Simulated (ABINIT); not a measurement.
Troubleshooting ABINIT: a failed run on Sc₂Si₂O₇ (C2/m, 11 atoms in the cell). The aim is a self-consistent single point with DFT, PBEsol, plane waves, norm-conserving pseudopotentials (PseudoDojo nc-sr-04 PBEsol standard).

Cell that was meant: a = 5.3504 Å, b = 5.3504 Å, c = 4.6820 Å, α = 97.72°, β = 97.72°, γ = 105.15°.

Part of the input:

```
shiftk 0 0 0
nstep 80
tolvrs 1.0e-12
toldfe 1.0e-08
prtwf 0
prtden 0
enunit 2
```

Output (repeated stretches shortened):

```
 Netcdf library supports MPI-IO
-instrng: 39 lines of input have been read from file run.abi

 For atom type 1, psp file is ./O.upf
 For atom type 2, psp file is ./Sc.upf
 For atom type 3, psp file is ./Si.upf

 inpspheads: deduce mpsang = 3, n1xccc = 2501.

=======================================================
 invars1m : enter jdtset= 0
 ingeo: takes atomic coordinates from input array xcart

--- !COMMENT
src_file: m_symfind.F90
src_line: 823
message: |
    The tolerance on symmetries =   1.000E-05 is bigger than 1.0e-8.
    In order to avoid spurious effects, the atomic coordinates have been
    symmetrized before storing them in the dataset internal variable.
    So, do not be surprised by the fact that your input variables (xcart, xred, ...)
    do not correspond exactly to the ones echoed by ABINIT, the latter being used to do the calculations.
    This is not a problem per se.
    Still, in order to avoid this symmetrization (e.g. for specific debugging/development), decrease tolsym to 1.0e-8 or lower,
    or (much preferred) use input primitive vectors that are accurate to better than 1.0e-8.
    This message will only be printed once, even if there are other datasets where tolsym is bigger than 1.0e-8.
...

 symlatt: the Bravais lattice is mC (one-face-centered monoclinic)
 symspgr: spgroup=  12  C2/m   (=C2h^3)
 Perdew, Burke & Ernzerhof SOL
 J. P. Perdew, A. Ruzsinszky, G. I. Csonka, O. A. Vydrov, G. E. Scuseria, L. A. Constantin, X. Zhou, and K. Burke, Phys. Rev. Lett. 100, 136406 (2008)
 Perdew, Burke & Ernzerhof SOL
 J. P. Perdew, A. Ruzsinszky, G. I. Csonka, O. A. Vydrov, G. E. Scuseria, L. A. Constantin, X. Zhou, and K. Burke, Phys. Rev. Lett. 100, 136406 (2008)

--- !ERROR
src_file: m_invars2.F90
src_line: 3384
mpi_rank: 0
message: |
    Only one of the tolXXX variables may be defined at once.
    Action: check values of tolvrs, toldfe, tolrff and toldff.
...

 abinit_abort: decision taken to exit. Check above messages for more info
Abort(13) on node 0 (rank 0 in comm 0): application called MPI_Abort(MPI_COMM_WORLD, 13) - process 0

--- !ERROR
src_file: m_invars2.F90
src_line: 3384
mpi_rank: 0
message: |
    Only one of the tolXXX variables may be defined at once.
    Action: check values of tolvrs, toldfe, tolrff and toldff.
...
```

Question: Read the log: what does the program object to, and what is the fix?

Answer: The fault is two stopping criteria at once. The program does not take these two tolerances for the self-consistent loop together. To fix it, keep one tolerance. The program stopped before any SCF iteration.

An input that runs soundly differs in these lines (not the only fix; some lines may just follow from the change or write a value another way):
```diff
-toldfe 1.0e-08
```

With that input, the run converged in 19 iterations: free energy E − TS -6020.63 eV; top of the valence band (on the code's own zero) 3.34 eV; gap on the k-point mesh 4.39 eV; pressure 0.10 GPa; largest force (vector length) 0.455 eV/Å (DFT, PBEsol, plane waves, norm-conserving pseudopotentials (PseudoDojo nc-sr-04 PBEsol standard)).

On the sound input: the starting cell comes from a database of published, mostly measured structures (it also holds non-ambient and calculated ones), without a prior relaxation at this level.
